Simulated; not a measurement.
Consider TiC in the rock salt structure (space group Fm-3m, No. 225; a = 4.333 Å; relaxed with 0.1 eV smearing). Axes: x, y, z lie along the cube axes.

Method: PBE (PAW, spin-orbit coupling left out).

Before the change:

* **Band gap**: zero
* **Shortest interatomic distance**: 2.167 Å

Now apply this change: uniaxial strain ε_zz = +2.00 %, all other strain components held at zero; the atoms relax in the strained cell.

Problem. What does the calculation give for the stress after the change?

Solution. The stress (xx, yy, zz, yz, xz, xy; compression positive) is (-2.3, -2.3, -9.1, 0.0, 0.0, 0.0) GPa.

Problem. Predict the new energy relative to the base.

Solution. The energy grows by 6.0 meV/atom.

Problem. How does this affect the band gap?

Solution. The band gap remains zero.

Problem. Estimate the effect on the shortest interatomic distance.

Solution. The shortest interatomic distance remains 2.167 Å.

Whether these cells are dynamically stable was not tested. All final runs are without spin polarisation.
